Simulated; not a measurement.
**Cs2AgBiBr6: energy against strain**

Cs2AgBiBr6 (Fm-3m, 33.242 Å³/atom and stress up to 0.01 GPa in the relaxed cell) under an equal strain ε in the (001) plane with the normal axis free, as in a coherent film. LDA in a plane-wave DFT program (PAW, default set), 420 eV, 5×5×5 Γ-centred mesh, Fermi-Dirac smearing 0.05 eV; ions are relaxed, or left where forces stay under 0.02 eV/Å, within the symmetry of each cell. Against the start cell, which lies near the measured one, the relaxed cell differs by -6.2 % in volume; the values below rest on it.

Here s stands for strain and y for E less E0.

```
strain (%)  E less E0 (meV/atom)
----------  --------------------
-3.00                          ?
-1.50                       3.28
-0.75                       0.78
0.00                        0.00
0.75                        0.75
1.50                        2.86
```

Problem. Using a parabola, estimate the missing y at s = -3.00 from the other rows, showing the fit.

Solution. Least squares gives y = -0.002 - 0.1160·s + 1.3651·s². Residuals (row less fit): 0.037, -0.073, 0.002, 0.071, -0.035; standard error 0.081 (degrees of freedom: 2). The quadratic coefficient over the volume, 1.3651 meV × 10⁴ × 0.1602 / 33.242 Å³, is the biaxial elastic modulus of this plane = 66 ± 2 GPa (± standard error of the fit, which holds the terms cut off). At the withheld row, y = -0.002 - 0.1160 × (-3.00) + 1.3651 × (-3.00)² = 12.632 meV/atom. The calculation gives 14.31 meV/atom, 1.678 meV/atom above the prediction (11.7 % of the range of y in the table). The row lies outside the fitted rows, so this is an extrapolation. From the scatter of the fitted rows alone, a prediction at this place has a standard error of 0.330 meV/atom, so the miss is 5.1 times that.

A polynomial of degree 3 through the 8 other runs of the series gives 14.20 there, so most of the miss is curvature that the fit leaves out. The primitive cell can neither tilt nor turn polar against its symmetry, as such crystals can under strain. The start is a measured cell from the literature; how it stands against other phases or cation orders wasn't checked. Spin-orbit coupling is left out, which can shift these values for the heavy elements here. Rows are the converged runs of the series near zero and its far end; series whose fitted rows scatter by over a few per cent of the range, as at a crossing or softening among them, aren't shown in this form, nor equations of state whose B0' disagrees with the runs' pressures. Most that stay on the fit to the last digits aren't either.
